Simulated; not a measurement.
A computed series for Pd: response to strain

Take Pd in the fcc (Cu type) structure (space group Fm-3m, No. 225; a = 3.8777 Å; relaxed with 0.1 eV smearing) as the base. Axes: x, y, z lie along the cube axes.

Strains are applied to the cell and any free atomic positions relax.

All numbers come from an electronic-structure code, PBEsol, PAW, cutoff 420 eV, no spin-orbit coupling.

Candidates:
(a) uniaxial strain ε_zz = +2.50 %
(b) uniaxial strain ε_zz = −0.50 %
(c) uniaxial strain ε_zz = +1.00 %

Notes on the quantities. energy relative to the base: free energy F.

Task: Order them by energy relative to the base, lowest first.

Result: (b) uniaxial strain ε_zz = −0.50 % (+0.3 meV/atom), (c) uniaxial strain ε_zz = +1.00 % (+1.1 meV/atom), (a) uniaxial strain ε_zz = +2.50 % (+6.7 meV/atom)

No phonon test of stability was made. The final runs are not spin-polarised. Pd lies near a magnetic instability that expansion can trigger; it was not tested.
